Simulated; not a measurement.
**Si under a change: pressure 10 GPa**

Start from Si (space group Cmcm, No. 63; a = 3.825 Å, b = 10.695 Å, c = 12.653 Å; a cell from a computed database, its experimental status unchecked).

Now apply this change: a hydrostatic pressure of 10 GPa.

Calculations: unnamed code, PBEsol, PAW, cutoff 420 eV, no spin-orbit coupling. Settings: 7×7×2 k-points, 0.05 eV Fermi–Dirac smearing.

```json
[
 {"quantity": "volume per atom", "base": "21.57 Å³", "changed": "19.50 Å³", "shift": "-2.07 Å³"},
 {"quantity": "density", "base": "2.16 g/cm³", "changed": "2.39 g/cm³", "shift": "+0.23 g/cm³"},
 {"quantity": "shortest interatomic distance", "base": "233.5 pm", "changed": "225.0 pm", "shift": "-8.5 pm"},
 {"quantity": "enthalpy H = E + PV relative to the base's energy", "base": "–", "changed": "+1.28 eV/atom", "shift": "–"},
 {"quantity": "band gap", "base": "0.39 eV", "changed": "0.19 eV", "shift": "-0.20 eV"},
 {"quantity": "smallest direct gap", "base": "0.49 eV", "changed": "0.27 eV", "shift": "-0.211 eV"},
 {"quantity": "width of the top valence band", "base": "1.97 eV", "changed": "2.22 eV", "shift": "+0.25 eV"},
 {"quantity": "electron mass", "base": "0.13 mₑ along a, 0.33 mₑ along b, 2.3 mₑ along c (off the special points)", "changed": "0.13 mₑ along a, 0.37 mₑ along b, 1.6 mₑ along c (off the special points)", "shift": "–"},
 {"quantity": "hole mass", "base": "0.14 mₑ along a, 0.42 mₑ along b, 2.0 mₑ along c (at Y)", "changed": "0.14 mₑ along a, 0.38 mₑ along b, 1.9 mₑ along c (at Y)", "shift": "–"}
]
```

Final structure:

```
CELL_PARAMETERS angstrom
      1.84471    -5.22479     0.00000
      1.84471     5.22479     0.00000
      0.00000     0.00000    12.13682
ATOMIC_POSITIONS crystal
  Si 0.75698 0.24302 0.44314
  Si 0.24302 0.75698 0.55686
  Si 0.24302 0.75698 0.94314
  Si 0.75698 0.24302 0.05686
  Si 0.42818 0.57182 0.65730
  Si 0.57182 0.42818 0.34270
  Si 0.57182 0.42818 0.15730
  Si 0.42818 0.57182 0.84270
  Si 0.96979 0.03021 0.40768
  Si 0.03021 0.96979 0.59232
  Si 0.03021 0.96979 0.90768
  Si 0.96979 0.03021 0.09232
```

Load acts through the strain it causes; cell and atoms are relaxed under it. Masses are band curvatures over ±0.01 Å⁻¹ around the edge. No phonon test of stability was made. No other phases were tried under pressure. This is not the structure that Si has at room temperature and ambient pressure. The zero or small gap of Si under pressure 10 GPa can change with the level of theory.
